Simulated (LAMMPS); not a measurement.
System: KBr (rock salt), 1728 atoms, at 600 K and 0 GPa, heated as the crystal.

Computed with classical MD, pair style eim, file ffield.eim (LAMMPS). This potential makes KBr far too stiff (bulk modulus about 191 GPa from volume fluctuations, many times that of real KBr), so the peaks of g(r) are much narrower and higher than in the real crystal.

```csv
r (Å),"g(r), Br-K"
3.060,0.000
3.100,0.016
3.140,0.233
3.180,2.26
3.220,8.57
3.260,17.0
3.300,19.6
3.340,15.3
3.380,8.97
3.420,4.33
3.460,1.67
3.500,0.593
3.540,0.187
3.580,0.065
3.620,0.019
3.660,0.006
3.700,0.002
3.740,0.000
3.780,0.000
3.820,0.000
3.860,0.000
3.900,0.000
3.940,0.000
3.980,0.000
4.020,0.000
4.060,0.000
4.100,0.000
4.140,0.000
4.180,0.000
4.220,0.000
4.260,0.000
4.300,0.000
4.340,0.000
4.380,0.000
4.420,0.000
4.460,0.000
4.500,0.000
4.540,0.000
4.580,0.000
4.620,0.000
4.660,0.000
4.700,0.000
4.740,0.000
4.780,0.000
4.820,0.000
4.860,0.000
4.900,0.000
4.940,0.000
4.980,0.000
5.020,0.000
5.060,0.000
5.100,0.000
5.140,0.000
5.180,0.000
5.220,0.000
5.260,0.003
5.300,0.007
5.340,0.030
5.380,0.078
5.420,0.176
5.460,0.419
5.500,0.820
5.540,1.37
5.580,2.22
5.620,3.19
5.660,4.00
5.700,4.58
5.740,4.70
5.780,4.23
5.820,3.38
5.860,2.52
5.900,1.63
5.940,0.923
5.980,0.476
6.020,0.221
6.060,0.089
6.100,0.036
6.140,0.007
6.180,0.003
6.220,0.001
6.260,0.000
6.300,0.000
6.340,0.000
6.380,0.000
6.420,0.000
6.460,0.000
6.500,0.000
6.540,0.000
6.580,0.000
6.620,0.000
6.660,0.000
6.700,0.000
6.740,0.000
6.780,0.000
6.820,0.000
6.860,0.000
6.900,0.000
6.940,0.003
6.980,0.010
7.020,0.043
7.060,0.130
```

Read from the full data:
- state found: crystal; no diffusion seen in 30 ps
- first peak of g(r), Br-K: 3.30 Å, height 19.6
- coordination number of Br by K: 6.00 (counted to 4.50 Å)
- coordination number of K by Br: 6.00 (counted to 4.50 Å)
